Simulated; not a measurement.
Several settings converged on Fe3Ge (P4mm, 4 atoms in the cell)

```
Fe3Ge
1.0
    3.64952     0.00000     0.00000
    0.00000     3.64952     0.00000
    0.00000     0.00000     3.64952
Fe Ge
3 1
Direct
  0.01370   0.50000   0.50000
  0.50000   0.00000   0.50000
  0.50000   0.50000   0.00000
  0.00000   0.00000   0.00000
```
Moments meant for the start (each program seeds them in its own way; μB, in the order of the atoms Fe Fe Fe Ge): 4.0 4.0 4.0 0.0.

Base method: PBEsol, default PAW files made with PBE (plane waves).

Base settings: basis.ecutwfc = 420 eV; kpoints.mp_grid.grid = 7 7 7; hamiltonian.xc = pbesol; hamiltonian.pseudopotentials = {kind: paw} (the program's default PAW files); magnetization.spin_polarized = true; scf.occupations.method = gaussian; scf.occupations.width = 0.1 eV.

The count of work is k-points × plane waves × bands × iterations; it is no time. 

**The k-point mesh**

Only quantities that move along the ladder and can be compared are tabulated.

| kpoints.mp_grid.grid | free energy less the last step's (meV/atom) | pressure (GPa) | largest difference of a force vector from the last step's (eV/Å) | net moment (μB/atom) | count of work / last |
|---|---|---|---|---|---|
| 2 2 2 | 85.90 | -7.22 | 0.056 | 1.753 | 0.028 |
| 3 3 3 | 10.20 | -10.89 | 0.008 | 1.531 | 0.031 |
| 4 4 4 | -9.66 | -9.63 | 0.041 | 1.622 | 0.098 |
| 6 6 6 | -0.75 | -9.98 | 0.017 | 1.602 | 0.20 |
| 7 7 7 | 0.35 | -10.20 | 0.006 | 1.591 | 0.22 |
| 9 9 9 | 0.32 | -9.92 | 0.002 | 1.606 | 0.38 |
| 11 11 11 | -0.39 | -10.00 | 0.000 | 1.602 | 0.69 |
| 13 13 13 | 0.00 | -10.04 | 0.000 | 1.599 | 1.0 |

Coarsest kpoints.mp_grid.grid that holds the net moment within 0.05 μB/atom of the last step, with all finer ones: 4 4 4, at 0.098 of the last step's count of work; the step before is off by 0.068 μB/atom.

Coarsest kpoints.mp_grid.grid that holds the pressure within 0.1 GPa of the last step, with all finer ones: 11 11 11; the step before is off by 0.12 GPa.

Coarsest kpoints.mp_grid.grid that holds the forces within 0.01 eV/Å of the last step, with all finer ones: 7 7 7, at 0.22 of the last step's count of work; the step before is off by 0.017 eV/Å.

**The k-point mesh at a smearing width of 0.05 eV**

In this ladder: scf.occupations.width = 0.05 eV.

The second cell is the first with its lattice scaled by 0.98.

Only quantities that move along the ladder and can be compared are tabulated.

```tsv
kpoints.mp_grid.grid	free energy less the last step's (meV/atom)	energy of the compressed cell less the first (meV/atom)	pressure (GPa)	largest difference of a force vector from the last step's (eV/Å)	net moment (μB/atom)	count of work / last
3 3 3	9.69	-24.26	-10.99	0.008	1.526	0.0089
5 5 5	-5.34	-21.67	-9.13	0.038	1.650	0.031
7 7 7	0.68	-21.97	-10.24	0.011	1.589	0.068
10 10 10	0.58	-21.48	-10.10	0.005	1.598	0.21
12 12 12	0.05	-21.56	-10.06	0.001	1.600	0.33
18 18 18	0.00	-21.39	-10.05	0.000	1.600	1.0
```

Coarsest kpoints.mp_grid.grid that holds the free energy within 1 meV/atom of the last step, with all finer ones: 7 7 7, at 0.068 of the last step's count of work; the step before is off by 5.3 meV/atom.

Coarsest kpoints.mp_grid.grid that holds the forces within 0.005 eV/Å of the last step, with all finer ones: 10 10 10, at 0.21 of the last step's count of work; the step before is off by 0.011 eV/Å.

Coarsest kpoints.mp_grid.grid that holds the energy of the compressed cell less the first within 2 meV/atom of the last step, with all finer ones: 5 5 5, at 0.031 of the last step's count of work; the step before is off by 2.9 meV/atom.

The energy difference between the two cells stays within 1 meV/atom of the last step's from 5 5 5 on, the total only from 7 7 7 on: much of the error is common to both cells and cancels.

**The width of Gaussian smearing**

In this ladder: kpoints.mp_grid.grid = 12 12 12.

Narrow widths need finer meshes than wide ones, so the last steps can hold mesh noise.

Only quantities that move along the ladder and can be compared are tabulated; pressure and forces are left out.

Wide smearing itself lowers the net moment (1.214 μB/atom at 1 eV against 1.602 at 0.1 eV), so the energies at the widest settings also hold the effect of a weakened magnetisation.

| scf.occupations.width | free energy less the last step's (meV/atom) | energy extrapolated to zero width less the last step's (meV/atom) | net moment (μB/atom) |
|---|---|---|---|
| 1 eV | -257.07 | 58.97 | 1.214 |
| 0.5 eV | -50.36 | 4.91 | 1.556 |
| 0.3 eV | -15.77 | 0.57 | 1.603 |
| 0.1 eV | 0.00 | 0.00 | 1.602 |

Widest scf.occupations.width that holds the free energy within 5 meV/atom: not settled: the last two steps still differ by 16 meV/atom, over half the tolerance, so the ladder does not show it.

Widest scf.occupations.width that holds the energy extrapolated to zero width within 2 meV/atom of the last step, with all finer ones: 0.3 eV; the step before is off by 4.9 meV/atom.

Widest scf.occupations.width that holds the net moment within 0.05 μB/atom of the last step, with all finer ones: 0.5 eV; the step before is off by 0.39 μB/atom.

On the base run: the starting cell comes from a database of computed structures (which also holds hypothetical and non-ambient phases and stackings), without a prior relaxation at this level. Its lattice was rescaled by up to half a per cent. One atom was moved a little off its site on purpose. The magnetic order is the one reached from the typed start; others were not searched systematically. In the base run, with a pressure of about -10 GPa the cell is away from its equilibrium volume at this level. The program's pressure includes its estimate of the finite-basis (Pulay) stress.

Left out of this page: 2 runs of the series outside the window shown, repeating another row's setting, or not comparable.

Keys are those of the program.
